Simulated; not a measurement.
The parent structure is FeNi (space group P4/mmm, No. 123; a = 2.467 Å, c = 3.534 Å; ferromagnetic).

The values are results of DFT with PBEsol, PAW potentials and a 420 eV plane-wave cutoff, no spin-orbit coupling, not measurements.

Before the change:

The volume per atom is 10.76 Å³.

The change: cell and atoms relaxed at a pressure of 10 GPa.

Question: Estimate the effect on the volume per atom.

Answer: The volume per atom decreases by 0.46 Å³, from 10.76 Å³ to 10.30 Å³.

The magnetic state is the one reached from the starting moments; the real material's order can differ, and small cells can't hold many antiferromagnetic ones. Load acts through the strain it causes; cell and atoms are relaxed under it. No phonon test of stability was made. No other phases were tried under pressure.
